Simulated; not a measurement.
The parent structure is MoTe₂ (space group P6_3/mmc, No. 194; a = 3.4340 Å, c = 13.3294 Å; layered, stacked along the Cartesian z axis). Axes: x lies along a and z along c of the hexagonal cell.

Calculations: DFT with PBEsol-D3(BJ), PAW potentials and a 420 eV plane-wave cutoff, without spin-orbit coupling.

Before the change:

```
Property   Result
--------  -------
Band gap  0.33 eV
```

The change: uniaxial strain ε_xx = +2.40 %, all other strain components held at zero; the atoms relax in the strained cell.

Task: Predict the new band gap.

Result: The band gap falls by 0.01 eV to 0.32 eV.

Task: Estimate the effect on the energy relative to the base.

Result: The energy goes up by 5.9 meV/atom.

With Te present, leaving out spin-orbit coupling can change the band edges. No phonon test of stability was made.
